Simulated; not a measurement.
Consider a 16-atom cell of In(P,As,Sb) started in the zinc blende structure, site fractions P 0.125, As 0.500, Sb 0.375, short-range order -0.12 among the nearest mixed sites (0 is random, a negative value favours unlike neighbours), space group Cm at the end. Its start:

```xyz
16
Lattice="-0.0010 6.3214 6.3213 6.3214 -0.0010 6.3213 6.3253 6.3253 -0.0049" Properties=species:S:1:pos:R:3 pbc="T T T"
In     0.1490     0.0307    -0.1347
In     3.1634     2.9687     0.0128
In     3.2573     0.0962     3.0524
In     6.2261     3.0649     3.2423
In     0.0629     3.2241     3.2038
In     3.1079     6.2691     3.3881
In     3.1909     3.3092     6.1867
In     6.1289     6.3237     6.3342
As     1.5212     1.5763     1.6089
Sb     4.7397     4.8110     1.5394
As     4.7016     1.5404     4.8112
Sb     7.9458     4.7847     4.7411
P      1.5487     4.7099     4.7411
As     4.7775     7.9387     4.6705
As     4.7365     4.6814     7.9302
Sb     7.9712     7.8999     7.8608
```

The mixing enthalpy is taken against the end members in the zinc blende type, relaxed in the same cell and mesh.

All values below come from PBE (plane waves to 420 eV, PAW). Spin–orbit coupling is left out; with elements this heavy it can move edges by tenths of an eV. Its k-point mesh 4×4×4, Fermi–Dirac width 0.01 eV.

```json
[
 {"end member": "InP", "weight": "0.125", "volume per atom (Å³)": "26.46", "PBE gap (eV)": "0.44"},
 {"end member": "InAs", "weight": "0.500", "volume per atom (Å³)": "29.65", "PBE gap (eV)": "0.00"},
 {"end member": "InSb", "weight": "0.375", "volume per atom (Å³)": "36.43", "PBE gap (eV)": "0.00"}
]
```

### Question
Predict the alloy's volume, bond lengths, mixing enthalpy and gap.

### Answer
- volume per atom = 31.73 Å³
- As–In bonds (within 1.22 times the sum of covalent radii) = 2.711 Å on average, from 2.653 to 2.768 (16)
- In–Sb bonds (within 1.22 times the sum of covalent radii) = 2.816 Å on average, from 2.788 to 2.846 (12)
- In–P bonds (within 1.22 times the sum of covalent radii) = 2.656 Å on average, from 2.624 to 2.688 (4)
- mixing enthalpy per site of the mixed sublattice = 63 meV
- departure of the mean lattice parameter from Vegard's line = under 0.15 %, inside the noise of the relaxations
- PBE gap over the mesh and listed points off it = closed or nearly so
